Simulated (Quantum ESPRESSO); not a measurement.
## σyy against uniaxial strain in bcc Mo (space group 229): C12 (Quantum ESPRESSO, PBEsol)

```
Mo
1.0
   -1.54067     1.56413     1.56413
    1.54067    -1.56413     1.56413
    1.54067     1.56413    -1.56413
Mo
1
Direct
  0.00000   0.00000   0.00000
```

Level of theory: PBEsol, GBRV 1.5 ultrasoft (PBESOL) pseudopotentials (plane waves; Quantum ESPRESSO). Settings: ecutwfc = 52 Ry; ecutrho = 416 Ry; occupations = smearing; smearing = fermi-dirac; degauss = 0.0036749 Ry; potentials = {Mo: mo_pbesol_v1.uspp.F.UPF}; K_POINTS = automatic 38 38 38 0 0 0; conv_thr = 1e-10 Ry; mixing_beta = 0.7. The cell above is the first row's. The rows stretch one cube axis (x) by the strain ε and hold the other two. Stress is positive in tension. In all rows the k mesh is held.

| ε (%) | σyy (GPa) |
|---|---|
| -1.5 | ? |
| -1.0 | -1.55 |
| -0.5 | -0.66 |
| 0.0 | 0.20 |
| 0.5 | 1.04 |
| 1.0 | 1.86 |
| 1.5 | 2.66 |
| 2.0 | 3.43 |

Fit σyy against ε with a parabola, and predict the withheld value at ε = -1.5.

Least squares gives σyy = 0.201 + 1.7048·ε - 0.0448·ε². Residuals (row less fit): -0.001, 0.003, -0.001, -0.002, -0.001, 0.003, -0.001; standard error 0.002 (degrees of freedom: 4). The slope at ε = 0, 1.7048 GPa per cent, gives C12 ≈ 100 × 1.7048 = 170 GPa, for the static lattice. At the withheld row, σyy = 0.201 + 1.7048 × (-1.5) - 0.0448 × (-1.5)² = -2.457 GPa. The calculation gives -2.47 GPa, 0.013 GPa below the prediction (0.2 % of the range of σyy in the table). The row lies outside the fitted rows, so this is an extrapolation.

Carrying the step between the two nearest rows on in a straight line would have given -2.44, off by 0.03; series whose last step already gives the withheld value aren't shown. The reference cell has the volume at which an earlier scan in this program and functional put its minimum by a fit. The unstrained cell stands at a pressure of -0.20 GPa, and the constants belong to that pressure. Spin polarisation is off. Without a gap such slopes are sensitive to mesh and smearing. Cutoffs and mesh are single choices, not tested for convergence of this quantity. Series with a scatter that would blur these digits, or in which a gap closes, are not shown. Strain series were run only where this level's volume lies within 10 % of a first guess from the measured size.
